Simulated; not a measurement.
**Point defect V_Sb in monolayer Sb**

All values below come from PBE, PAW (plane waves to 420 eV). The supercell holds 32 host sites (4×4×1 repeats of a cell of 2 atoms), with a 2×2×1 Γ-centred k-point sampling for the final energies. Site at the start: the Sb site. Finite-size and sampling errors can reach tenths of an eV here.  Spin–orbit coupling is left out, which matters for these heavy elements. Each state is the lowest found from its start.

Formation energies E_f are those of the neutral cell. Chemical conditions: host crystal and elements as references (Δμ(Sb) = 0.077 eV; only phases computed here count, gases as isolated molecules at 0 K). Reference phases: Sb: rhombohedral Sb.

```csv
charge,moment (μB),largest move off a lattice site (Å),"E_f, host crystal and elements as references (eV)",above the lowest spin state (eV)
0†,fractional,0.49,1.74,0.00
0†,fractional,0.50,1.74,0.00
```

† Not settled in this cell, so no level is given: charge 0: fractional moment, a level filled in part.

Starting moments that weren't kept: charge 0 began with 1 μB and ended with 0.5; charge 0 began with 3 μB and ended with 0.5.

All states together cost around 2.9 core-hours (rough).
